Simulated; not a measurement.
Start from Fe in the bcc (W type) structure (space group Im-3m, No. 229; a = 2.8645 Å; ferromagnetic).

The other end (x = 1) is Cr in the bcc (W type) structure (space group Im-3m, No. 229; non-magnetic): 11.32 Å³/atom, gap zero.

All numbers come from Kohn–Sham DFT with the r2SCAN functional, run with PAW and 500 eV plane waves, without spin-orbit coupling.

For the base:

| Quantity | Result |
|---|---|
| Magnetic state | ferromagnetic |
| Volume per atom | 11.75 Å³ |

It is then changed as follows: Cr replaces 33.3 % of the Fe, ordered in a cell of 3 atoms (starting symmetry P-3m1) and fully relaxed.

Tabulated Pauling electronegativity and covalent radius: Fe 1.83, 1.32 Å; Cr 1.66, 1.39 Å.

Starting cell:

```xyz
3
Lattice="-1.4264 1.4264 1.4264 -2.8529 -2.8529 0.0000 2.8529 0.0000 2.8529" Properties=species:S:1:pos:R:3 pbc="T T T"
Fe     0.0000     0.0000     0.0000
Cr     0.0000     0.0000     2.8529
Fe    -1.4264    -1.4264     1.4264
```

Question: Predict the new magnetic state and volume per atom.

Answer: The magnetic state becomes ferrimagnetic (base: ferromagnetic); the volume per atom drops by 0.30 Å³, from 11.75 Å³ to 11.45 Å³.

Other magnetic orders, which the real material may have, were not ruled out. These are small ordered cells, not random alloys; other orderings at the same x differ. Stability against distortions was not tested. In CrFe2 all moments started parallel, and that of Cr turned antiparallel to those of Fe. In pure Cr the starting moment died away; another magnetic solution may exist. Spin-polarised in the final run: CrFe2 and base; the other runs are not. Real Cr is antiferromagnetic at low temperature and ambient pressure, an order that this cell doesn't hold.
